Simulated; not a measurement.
Base system: GaCuSe2 in the chalcopyrite structure (space group I-42d, No. 122; a = 5.672 Å, c = 11.263 Å).

(Cell as relaxed with PBE.)

Levels (PAW): PBE (420 eV, no SOC); r2SCAN (500 eV, without spin-orbit coupling).

Each level relaxes its own structure.

```tsv
base	PBE	r2SCAN
volume per atom	22.64 Å³	21.82 Å³
lattice parameter a	5.672 Å	5.608 Å
band gap	zero	0.57 eV
```

One thing is altered: a hydrostatic pressure of 1.8 GPa.

| quantity | PBE | r2SCAN |
|---|---|---|
| valence-band top at Γ (three highest levels, from the VBM) | 0.00, -0.10, -0.10 eV | ? |
| volume per atom | 22.02 Å³ | ? |

Problem. Given the PBE results, estimate those of r2SCAN.

Solution. 
- valence-band top at Γ (three highest levels, from the VBM), r2SCAN: 0.00, -0.11, -0.11 eV
- volume per atom, r2SCAN: 21.29 Å³

PBE's volume per atom lies 0.73 Å³ above r2SCAN's (3.4 %). Neither level is exact; r2SCAN is the comparison here, not a measurement.

Load acts through the strain it causes; cell and atoms are relaxed under it. No phonon test of stability was made. All final runs are without spin polarisation. The zero or small gap of GaCuSe2 can change with the level of theory.
